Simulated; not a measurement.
Reference: CdTe (F-43m), r2SCAN with spin-orbit coupling, rigid bands (plane waves, PAW); axes and stresses refer to this cell.

```xyz
2
Lattice="0.0000 3.2788 3.2788 3.2788 0.0000 3.2788 3.2788 3.2788 0.0000" Properties=species:S:1:pos:R:3 pbc="T T T"
Cd     0.0000     0.0000     0.0000
Te     1.6394     1.6394     1.6394
```

The Seebeck coefficient, n-type 1e19 cm⁻³ is -62 μV/K. The electron conductivity mass is 0.094 mₑ and the band gap is 0.91 eV.

| Change | Seebeck coefficient, n-type 1e19 cm⁻³ | electron conductivity mass | band gap |
|---|---|---|---|
| hydrostatic pressure 5 GPa | (withheld) | 0.109 mₑ | (withheld) |
| uniaxial stress along [110] of -1 GPa (compression positive) | -61 μV/K | – | 0.83 eV |
| uniaxial stress along [110] of -2 GPa (compression positive) | -61 μV/K | – | 0.75 eV |
| uniaxial stress along [111] of -1 GPa (compression positive) | -61 μV/K | (withheld) | 0.83 eV |
| uniaxial stress along [111] of -2 GPa (compression positive) | -60 μV/K | 0.092 mₑ | 0.74 eV |
| uniaxial stress zz = -2 GPa (compression positive) | -59 μV/K | 0.088 mₑ | 0.70 eV |

Task: Give the withheld entries.

Result: 
- hydrostatic pressure 5 GPa, Seebeck coefficient, n-type 1e19 cm⁻³: -69 μV/K
- hydrostatic pressure 5 GPa, band gap: 1.22 eV
- uniaxial stress along [111] of -1 GPa (compression positive), electron conductivity mass: 0.093 mₑ

Masses are for dilute carriers at 300 K, harmonic means over directions unless an axis is named. Seebeck coefficients are for the stated density at 300 K, with one relaxation time for all states and whether or not that doping can be reached. Stresses and pressures are the targets of the relaxation.  The structure type is held under load, also where the real crystal would transform.
